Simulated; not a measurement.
TaSi₂ (P6₄22, No. 181) was calculated with PBE (plane waves, PAW).

Numerical settings: plane-wave cutoff 520 eV, scalar-relativistic PAW data made under PBE.

Computed at the level's own relaxed cell.

Estimate the lattice constant a and c axis length that the calculation returns.


- lattice constant a = 4.807 Å
- c axis length = 6.597 Å

Spin–orbit coupling is not included.

The computed numbers hold no vibrational or temperature effects.

Computing time: roughly 5 core-minutes.
